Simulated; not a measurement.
Starting structure for Au on the 1x1 (100) surface of rock-salt MgO (cut with top plane Mg + O), one in a 2x2 cell, started at the site 'bridge Mg-O (span 2.1 Å)'.

Host crystal: rock-salt MgO, with a band gap (PBE, scalar-relativistic without spin-orbit coupling).

```xyz
33
Lattice="6.0155 0.0000 0.0000 0.0000 6.0155 0.0000 0.0000 0.0000 25.5000" Properties=species:S:1:pos:R:3 pbc="T T T"
Mg     1.5039     1.5039     9.5840
Mg     1.5039     4.5116     9.5840
Mg     4.5116     1.5039     9.5840
Mg     4.5116     4.5116     9.5840
O      0.0000     0.0000     9.5346
O      0.0000     3.0078     9.5346
O      3.0078     0.0000     9.5346
O      3.0078     3.0078     9.5346
Mg     0.0000     0.0000    11.6812
Mg     0.0000     3.0078    11.6812
Mg     3.0078     0.0000    11.6812
Mg     3.0078     3.0078    11.6812
O      1.5039     1.5039    11.6908
O      1.5039     4.5116    11.6908
O      4.5116     1.5039    11.6908
O      4.5116     4.5116    11.6908
Mg     1.5039     1.5039    13.8188
Mg     1.5039     4.5116    13.8188
Mg     4.5116     1.5039    13.8188
Mg     4.5116     4.5116    13.8188
O      0.0000     0.0000    13.8092
O      0.0000     3.0078    13.8092
O      3.0078     0.0000    13.8092
O      3.0078     3.0078    13.8092
Mg     0.0000     0.0000    15.9160
Mg     0.0000     3.0078    15.9160
Mg     3.0078     0.0000    15.9160
Mg     3.0078     3.0078    15.9160
O      1.5039     1.5039    15.9654
O      1.5039     4.5116    15.9654
O      4.5116     1.5039    15.9654
O      4.5116     4.5116    15.9654
Au     0.7519     0.7519    18.5454
```

The numbers are results of PBE (plane waves to 420 eV, PAW), not measurements.

Slab: 33 atoms, 6.4 Å thick at the start under the adsorbate (thin: gaps and levels are the slab's own); k 3x3x1, smearing 0.01 eV, dipole-corrected; 16 atoms held, the rest relaxed; start symmetry kept, larger cells not searched; spin-polarised, no spin-orbit, no U, no dispersion correction. Held atoms (counted from 1): 1, 2, 3, 4, 5, 6, 7, 8, 9, 10, 11, 12, 13, 14, 15, 16.

Which atoms move most when this structure relaxes, how far, and what energy is gained?

the energy falls by 0.30 eV. The run ends with a moment of 1.0 μB a cell. At the end the Au atom sits on top of an O atom, 2.29 Å from it, with the nearest Mg atoms farther off at 3.12 Å or more. In PBE it is, or lies within 0.03 eV of, the lowest of the starts that converged. Moves over a fifth of the largest (Å, atoms counted from 1):

```csv
atom,Δx,Δy,Δz
Au33,0.74,0.74,-0.33
```

Path of the relaxation:

| step | E − E_final (eV) |
|---|---|
| 1 | 0.303 |
| 2 | 0.197 |
| 3 | 0.099 |
| 4 | 0.045 |
| 6 | 0.004 |
| 7 | 0.000 |
| 8 | 0.000 |
| 9 | 0.000 |
